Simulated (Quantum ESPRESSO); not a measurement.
**Several settings converged on ZnS (R3m, 2 atoms in the cell)**

```xyz
2
Lattice="0.0000 2.7185 2.7185 2.7185 0.0000 2.7185 2.7185 2.7185 0.0000" Properties=species:S:1:pos:R:3 pbc="T T T"
Zn     0.0289     0.0289     0.0289
S      1.3593     1.3593     1.3593
```

Base method: PBE, PSlibrary PAW (PBE) pseudopotentials (plane waves; Quantum ESPRESSO).

Base settings: ecutwfc = 50 Ry; ecutrho = 300 Ry; occupations = smearing; smearing = fd; degauss = 0.00147 Ry; potentials = {Zn: Zn.pbe-dn-kjpaw_psl.1.0.0.UPF, S: S.pbe-n-kjpaw_psl.1.0.0.UPF}; K_POINTS = automatic 3 3 3 0 0 0; conv_thr = 1e-10 Ry.

The count of work is k-points × plane waves × bands × iterations; it is no time. Core times come from one kind of shared machine, to one figure; runs under 30 s give none.

**The cutoff for other potential files**

Level: DFT, PBE, plane waves, PseudoDojo stringent norm-conserving (PBE) pseudopotentials.

In this ladder: ecutrho = default; pseudopotentials = {Zn: Zn.upf, S: S.upf}.

The second cell is the first with its lattice scaled by 0.98.

The mesh stays at the base's, so the ladder's end is converged at best in this setting alone.

Only quantities that move along the ladder and can be compared are tabulated; the gap is left out on so coarse a mesh.

```tsv
ecutwfc	free energy less the last step's (meV/atom)	energy of the compressed cell less the first (meV/atom)	pressure (GPa)	largest difference of a force vector from the last step's (eV/Å)	count of work / last
38 Ry	29762.87	-783.42	-842.75	0.199	0.12
47 Ry	7013.53	120.76	-307.33	0.038	0.16
59 Ry	580.65	63.06	-42.61	0.002	0.23
72 Ry	12.24	29.17	-0.24	0.000	0.28
85 Ry	0.28	29.14	1.51	0.000	0.36
102 Ry	0.18	29.14	1.51	0.000	0.46
128 Ry	0.07	29.14	1.52	0.000	0.65
170 Ry	0.00	29.14	1.51	0.000	1.0
```

Coarsest ecutwfc that holds the free energy within 5 meV/atom of the last step, with all finer ones: 85 Ry, at 0.36 of the last step's count of work; the step before is off by 12 meV/atom.

Coarsest ecutwfc that holds the pressure within 0.05 GPa of the last step, with all finer ones: 85 Ry, at 0.36 of the last step's count of work; the step before is off by 1.8 GPa.

Coarsest ecutwfc that holds the forces within 0.005 eV/Å of the last step, with all finer ones: 59 Ry, at 0.23 of the last step's count of work; the step before is off by 0.038 eV/Å.

The energy difference between the two cells stays within 1 meV/atom of the last step's from 72 Ry on, the total only from 85 Ry on: much of the error is common to both cells and cancels.

At the lowest cutoff the pressure lies 844 GPa under the last step's, the usual sign of Pulay stress in an incomplete plane-wave basis.

**The relaxed cell against the cutoff**

On ZnS (F-43m, 2 atoms in the cell): atoms on their sites.

In this ladder: calculation = vc-relax; tprnfor = default; tstress = default. Moved along: ecutrho.

The mesh stays at the base's, so the ladder's end is converged at best in this setting alone.

Only quantities that move along the ladder and can be compared are tabulated; the gap is left out on so coarse a mesh.

```tsv
ecutwfc	relaxed volume (Å³/atom)	relaxation steps	core time / last (rough)
25 Ry	15.154	4	0.4
30 Ry	17.549	3	0.2
35 Ry	19.493	3	0.4
42 Ry	20.481	3	0.5
50 Ry	20.261	3	0.6
60 Ry	20.387	3	0.5
75 Ry	20.481	3	1.0
100 Ry	20.486	3	1
```

Coarsest ecutwfc that holds the relaxed volume within 0.02 Å³/atom of the last step, with all finer ones: 75 Ry; the step before is off by 0.099 Å³/atom.

At the lowest cutoff the cell relaxes to a volume 26 % smaller than at the highest.

On the base run: the starting cell has typed, rounded lattice constants, without a prior relaxation at this level. Its lattice was rescaled by up to half a per cent. One atom was moved a little off its site on purpose.
